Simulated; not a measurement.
# ZnF2: uniaxial strain ε_zz = +3.00 %

The parent structure is ZnF$_{2}$ in the rutile structure (space group P4_2/mnm, No. 136; a = 4.801 Å, c = 3.175 Å). Axes: x, y, z lie along a, b, c of the conventional cell.

It is then changed as follows: the cell is stretched by 3.00 % along z with no lateral relaxation; the atoms relax in the strained cell.

Calculations: PBE, PAW, 420 eV (spin-orbit coupling left out). k-mesh 7×7×10 (Γ-centred); smearing 0.05 eV (Fermi–Dirac).

```csv
quantity,base,changed,shift
volume per atom,12.20 Å³,12.56 Å³,+0.366 Å³
shortest interatomic distance,2.067 Å,2.071 Å,+0.004 Å
energy relative to the base (free energy F),0 meV/atom,+5.8 meV/atom,+5.8 meV/atom
"pressure (mean of the normal stresses, compression positive)",0.00 GPa,-3.18 GPa,-3.18 GPa
band gap,3.52 eV,3.41 eV,-0.116 eV
gap character,"indirect, R → Γ","indirect, R → Γ",–
smallest direct gap,3.53 eV,3.43 eV,-0.10 eV
width of the top valence band,1.09 eV,1.05 eV,-0.04 eV
electron mass,"0.41 mₑ along c, 0.45 mₑ across (at Γ)","0.40 mₑ along z, 0.44 mₑ across (at Γ)",–
"stress (xx, yy, zz, yz, xz, xy; compression positive)",–,"(-2.30, -2.30, -4.94, 0.00, 0.00, 0.00) GPa",–
```

Masses are band curvatures over ±0.01 Å⁻¹ around the edge. Stability against distortions was not tested.
